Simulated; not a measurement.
The parent structure is ZnInGaO$_{4}$ (space group R3m, No. 160; a = 3.315 Å, c = 25.751 Å (hexagonal axes)).

Method: plane-wave PAW DFT at the PBEsol level (unnamed code 420 eV), no spin-orbit coupling.

One change was made to it. Results:

The gap character stays direct at Γ; the lattice parameter a shrinks by 0.110 Å (3.315 Å → 3.205 Å).

Task: Which of these changes matches the shifts?
A) pressure 22.5 GPa
B) pressure 9 GPa
C) pressure 2.1 GPa
D) pressure 0.9 GPa

Result: A, pressure 22.5 GPa. For comparison, the lattice parameter a in the other runs: pressure 0.9 GPa gives 3.309 Å; pressure 9 GPa gives 3.264 Å; pressure 2.1 GPa gives 3.302 Å.

Load acts through the strain it causes; cell and atoms are relaxed under it. No phonon test of stability was made. No other phases were tried under pressure.
